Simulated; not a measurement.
Consider the formation energy of AlMo2N (P6₃/mmc) from the elements. Reaction: Al (fcc) + 2 Mo (bcc) + 1/2 N2 (gas) → AlMo2N (P6₃/mmc). A negative value means that the right-hand side lies lower. The value is per atom of the solid.

AlMo2N (P6₃/mmc), 8 atoms in the cell; this is a structure built by hand that this text hasn't matched to a measured one; spin state with PBE: run without spin, k-point mesh 24×24×4 on the run's own vectors.
```yaml
crystal:
  lattice:
    - [2.86048, 0.00000, 0.00000]
    - [-1.43024, 2.47725, 0.00000]
    - [0.00000, 0.00000, 14.56382]
  atoms:
    - { symbol: Al, position: [0.33333, 0.66667, 0.75000] }
    - { symbol: Al, position: [0.66667, 0.33333, 0.25000] }
    - { symbol: Mo, position: [0.33333, 0.66667, 0.09554] }
    - { symbol: Mo, position: [0.66667, 0.33333, 0.59554] }
    - { symbol: Mo, position: [0.66667, 0.33333, 0.90446] }
    - { symbol: Mo, position: [0.33333, 0.66667, 0.40446] }
    - { symbol: N, position: [0.00000, 0.00000, 0.00000] }
    - { symbol: N, position: [0.00000, 0.00000, 0.50000] }
```

Al (fcc, Fm-3m), 1 atom in the cell, k-point mesh 26×26×26 on the run's own vectors. Conventional cell: a = b = c = 4.042 Å, α = β = γ = 90.00°.

Mo (bcc, Im-3m), 1 atom in the cell; spin state with PBE: run without spin, k-point mesh 26×26×26 on the run's own vectors. Conventional cell: a = b = c = 3.161 Å, α = β = γ = 90.00°.

An isolated N2 molecule (singlet) in a box of 11 × 11 × 13 Å.

All numbers come from an electronic-structure code, plane waves with PAW, the program's default PAW set, cutoff 420 eV. The structures are at rest with PBE. Neutral cells; Fermi-Dirac smearing of at most 0.10 eV in the solids, energies taken to zero width. A dispersion term (D3(BJ), or D4 for r2SCAN) was computed beside these levels and is taken off wherever the name lacks it. No zero-point or thermal terms. Cells are local rest points, mostly with their start's symmetry. No Hubbard U is applied.

Question: What value does PBE give?

Answer: -0.21 eV/atom, for Al (fcc) + 2 Mo (bcc) + 1/2 N2 (gas) → AlMo2N (P6₃/mmc).
